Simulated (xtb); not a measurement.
xtb 6.7.1, GFN2-xTB: Zn(fmdH)(Cp) (C1[NH][Zn+]<-[NH]=1.c1cc[cH-]c1), 17 atoms. The geometry is a generated start, not checked to be a minimum at this level.

```
Property                  Result
-----------------  -------------
run flags                 --grad
method                  GFN2-xTB
--acc                1 (default)
--etemp (K)        300 (default)
basis functions               44
valence electrons             44
```

```xyz
17

Zn     0.2755     0.2139     0.1209
C      1.6459     1.9016     0.9682
N      1.0139     1.0586     1.7390
N      1.4613     1.7339    -0.3121
H      2.2833     2.6891     1.3686
H      1.1373     1.1623     2.7340
H      1.9330     2.3697    -0.9362
C     -0.0499    -1.8781    -0.4255
C     -0.3072    -1.0810    -1.5719
C     -1.4091    -0.2494    -1.2859
C     -1.8454    -0.5348     0.0293
C     -1.0209    -1.5507     0.5530
H      0.6068    -2.7314    -0.3952
H      0.1479    -1.2105    -2.5392
H     -1.9303     0.3667    -1.9992
H     -2.7580    -0.1791     0.4769
H     -1.1843    -2.0809     1.4754
```

Charge 0 and multiplicity 1 are set for this test and not shown to be the ground state.

One run each on 1 thread. Values of broydamp tried: 0.02, 0.05, 0.1, 0.2, 0.4 (default), 0.6, 0.8, 1.

Which value of broydamp needs the fewest SCC iterations, and what happens away from it?

Fewest SCC iterations, within one of each other: 0.2 with 13, 0.4 (default) with 12, 0.6 with 13. The count rises to 21 at 0.02. All converge to one solution.

```tsv
broydamp	SCC iterations	end
0.02	21	same solution
0.05	18	same solution
0.1	16	same solution
0.2	13	same solution
0.4 (default)	12	same solution
0.6	13	same solution
0.8	14	same solution
1	17	same solution
```
